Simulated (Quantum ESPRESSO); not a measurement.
# Short convergence ladders for Os (P-3m1, 2 atoms in the cell)

```yaml
crystal:
  lattice:
    - [2.71635, 0.00000, 0.00000]
    - [-1.35817, 2.35243, 0.00000]
    - [0.00000, 0.00000, 4.29840]
  atoms:
    - { symbol: Os, position: [0.33333, 0.66667, 0.26163] }
    - { symbol: Os, position: [0.66667, 0.33333, 0.75000] }
```

Base method: PBE, GBRV 1.5 ultrasoft (PBE) pseudopotentials (plane waves; Quantum ESPRESSO).

Base settings: ecutwfc = 40 Ry; ecutrho = 320 Ry; occupations = smearing; smearing = fd; degauss = 0.0073499 Ry; potentials = {Os: os_pbe_v1.2.uspp.F.UPF}; K_POINTS = automatic 5 5 3 0 0 0; conv_thr = 1e-10 Ry; mixing_beta = 0.7.

The count of work is k-points × plane waves × bands × iterations; it is no time. 

**The cutoff for other potential files**

Level: DFT, PBE, plane waves, PseudoDojo standard norm-conserving (PBE) pseudopotentials.

In this ladder: ecutrho = default; pseudopotentials = {Os: Os.upf}.

The second cell is the first with its lattice scaled by 0.98.

The mesh stays at the base's, so the ladder's end is converged at best in this setting alone.

Only quantities that move along the ladder and can be compared are tabulated.

```csv
ecutwfc,free energy less the last step's (meV/atom),energy of the compressed cell less the first (meV/atom),pressure (GPa),largest difference of a force vector from the last step's (eV/Å),count of work / last
34 Ry,3735.46,189.73,-102.34,0.014,0.11
41 Ry,1421.48,156.29,-50.39,0.004,0.13
52 Ry,188.82,175.23,1.99,0.010,0.21
64 Ry,8.74,171.49,16.88,0.001,0.28
75 Ry,1.09,171.23,18.18,0.000,0.35
90 Ry,0.62,171.23,18.17,0.000,0.47
112 Ry,0.36,171.22,18.17,0.000,0.65
150 Ry,0.00,171.22,18.18,0.000,1.0
```

Coarsest ecutwfc that holds the free energy within 2 meV/atom of the last step, with all finer ones: 75 Ry, at 0.35 of the last step's count of work; the step before is off by 8.7 meV/atom.

Coarsest ecutwfc that holds the forces within 0.005 eV/Å of the last step, with all finer ones: 64 Ry, at 0.28 of the last step's count of work; the step before is off by 0.010 eV/Å.

Coarsest ecutwfc that holds the energy of the compressed cell less the first within 0.5 meV/atom of the last step, with all finer ones: 64 Ry, at 0.28 of the last step's count of work; the step before is off by 4.0 meV/atom.

The energy difference between the two cells stays within 1 meV/atom of the last step's from 64 Ry on, the total only from 90 Ry on: much of the error is common to both cells and cancels.

At the lowest cutoff the pressure lies 121 GPa under the last step's, the usual sign of Pulay stress in an incomplete plane-wave basis.

**The density cutoff**

The second cell is the first with its lattice scaled by 0.98.

The mesh stays at the base's, so the ladder's end is converged at best in this setting alone.

Only quantities that move along the ladder and can be compared are tabulated.

```csv
ecutrho,free energy less the last step's (meV/atom),energy of the compressed cell less the first (meV/atom),pressure (GPa),largest difference of a force vector from the last step's (eV/Å)
80 Ry,-51.91,170.87,21.98,0.060
120 Ry,-0.84,173.14,18.17,0.001
160 Ry,-1.82,173.15,18.41,0.000
200 Ry,-1.57,173.15,18.43,0.000
240 Ry,-1.08,173.15,18.48,0.000
320 Ry,-0.28,173.14,18.45,0.001
400 Ry,-0.08,173.14,18.44,0.000
480 Ry,-0.01,173.15,18.43,0.000
640 Ry,0.00,173.15,18.43,0.000
```

Coarsest ecutrho that holds the energy of the compressed cell less the first within 0.5 meV/atom of the last step, with all finer ones: 120 Ry; the step before is off by 2.3 meV/atom.

Coarsest ecutrho that holds the pressure within 0.05 GPa of the last step, with all finer ones: 320 Ry; the step before is off by 0.05 GPa.

Coarsest ecutrho that holds the forces within 0.02 eV/Å of the last step, with all finer ones: 120 Ry; the step before is off by 0.060 eV/Å.

The energy difference between the two cells stays within 1 meV/atom of the last step's from 120 Ry on, the total only from 320 Ry on: much of the error is common to both cells and cancels.

On the base run: the starting cell has typed, rounded lattice constants, without a prior relaxation at this level. Its lattice was rescaled by up to half a per cent. One atom was moved a little off its site on purpose. Spin polarisation is off. In the base run, with a pressure of about 18 GPa the cell is away from its equilibrium volume at this level. Without a gap this mesh is coarse (it stands for a supercell whose shortest vector is 13 Å).
